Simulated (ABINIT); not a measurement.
Worked example: self-consistent single point of MgCd (R-3m, 4 atoms in the cell) in ABINIT.

Level of theory: LDA (PW92), PAW (JTH v2.0 LDA PAW) (plane waves; ABINIT).

The change in words: 2 x 1 x 1 supercell; nband: 16 → 29; ngkpt: 6 6 6 → 3 6 6. Reference geometry:
```
CELL_PARAMETERS angstrom
      1.60763     0.92817     4.80265
     -1.60763     0.92817     4.80265
      0.00000    -1.85633     4.80265
ATOMIC_POSITIONS crystal
  Mg 0.50000 0.50000 0.50000
  Cd 0.00000 0.00000 0.00000
```

Reference input (self-consistent single point, DFT, LDA (PW92), plane waves, PAW (JTH v2.0 LDA PAW)): pseudos = [Mg.LDA_PW-JTH.xml, Cd.LDA_PW-JTH.xml]; ecut = 40 Ry; pawecutdg = 80 Ry; occopt = 7; tsmear = 0.1 eV; ngkpt = 6 6 6; nshiftk = 1; shiftk = 0 0 0; potentials = JTH v2.0 LDA PAW; nband = 16; kptopt = 1; nstep = 50. This run's input differs from it in these lines:

```diff
@@ -3,15 +3,18 @@
 pseudos "Mg.LDA_PW-JTH.xml, Cd.LDA_PW-JTH.xml"
-acell 9.7300555104 9.7300555104 9.7300555104
+acell 19.4601112560 9.7300554516 9.7300554516
 rprim
-         0.3122269457    0.1802643112    0.9327481506
-        -0.3122269457    0.1802643112    0.9327481506
-         0.0000000000   -0.3605286223    0.9327481506
-natom 2
+         0.3122269841    0.1802643030    0.9327481393
+        -0.3122269345    0.1802642745    0.9327481615
+        -0.0000000319   -0.3605286212    0.9327481510
+natom 4
 ntypat 2
 znucl 12 48
-typat 1 2
+typat 1 1 2 2
 xcart
-        -0.0000000000    0.0000000000    7.2039735000
+         0.0000000601   -0.0000001042    7.2039735000
+         1.6076329782    0.9281670378   12.0066225000
          0.0000000000    0.0000000000    0.0000000000
+         1.6076329180    0.9281671420    4.8026490000
       Angstrom
+chkprim 0
 ecut 40 Ry
@@ -20,5 +23,5 @@
 tsmear 0.1 eV
-nband 16
+nband 29
 kptopt 1
-ngkpt 6 6 6
+ngkpt 3 6 6
 nshiftk 1
```

Output, abridged:

```
 wfconv:    29 bands initialized randomly with npw=  2479, for ikpt=     3
 wfconv:    29 bands initialized randomly with npw=  2472, for ikpt=     4
 wfconv:    29 bands initialized randomly with npw=  2467, for ikpt=     5
 wfconv:    29 bands initialized randomly with npw=  2480, for ikpt=     6
 wfconv:    29 bands initialized randomly with npw=  2479, for ikpt=     7
   [... 23 lines left out ...]
 wfconv:    29 bands initialized randomly with npw=  2488, for ikpt=    31
 wfconv:    29 bands initialized randomly with npw=  2473, for ikpt=    32
 wfconv:    29 bands initialized randomly with npw=  1253, for ikpt=    33
 wfconv:    29 bands initialized randomly with npw=  2492, for ikpt=    34
_setup2: Arith. and geom. avg. npw (full set) are    2479.231    2479.213

--- !ERROR
src_file: m_paw_sphharm.F90
src_line: 3364
mpi_rank: 0
message: |
    Error during determination of symetries!
    Action: check your input file:
    unit cell vectors and/or atoms positions
    have to be given with a better precision.
...

 abinit_abort: decision taken to exit. Check above messages for more info
Abort(13) on node 0 (rank 0 in comm 0): application called MPI_Abort(MPI_COMM_WORLD, 13) - process 0

--- !ERROR
src_file: m_paw_sphharm.F90
src_line: 3364
mpi_rank: 0
message: |
    Error during determination of symetries!
    Action: check your input file:
    unit cell vectors and/or atoms positions
    have to be given with a better precision.
...
```

The program stopped before any SCF iteration. 

The starting cell comes from a database of computed structures (which also holds hypothetical and non-ambient phases and stackings), without a prior relaxation at this level. Its lattice was rescaled by up to half a per cent.
